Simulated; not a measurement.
Take Cr$_{2}$GaC (space group P6_3/mmc, No. 194; a = 2.832 Å, c = 12.383 Å; non-magnetic; a cell from a computed database, its experimental status unchecked) as the base.

The values are results of PBEsol, without spin-orbit coupling, not measurements.

Before the change:

- Magnetic state = non-magnetic
- Lattice parameter a = 2.832 Å

Modification: O takes the place of C on all its sites; the structure is relaxed again.

Tabulated Pauling electronegativity and covalent radius: C 2.55, 0.76 Å; O 3.44, 0.66 Å.

Estimate the effect on the magnetic state.

The magnetic state changes from non-magnetic to ferromagnetic.

What happens to the lattice parameter a?

The lattice parameter a drops by 0.130 Å to 2.702 Å.

Stability against distortions was not tested. As relaxed here, Cr2GaO is a hypothetical phase, not in the database extracts checked. Seeded moments were not kept for C → O and the base. No Hubbard U is applied and the magnetic state is the run's own (Cr2GaO ferromagnetic); small cells can't hold the antiferromagnetic order that many such compounds have, so gaps and moments can be off. Spin-polarised in the final run: Cr2GaO; the other runs are not.
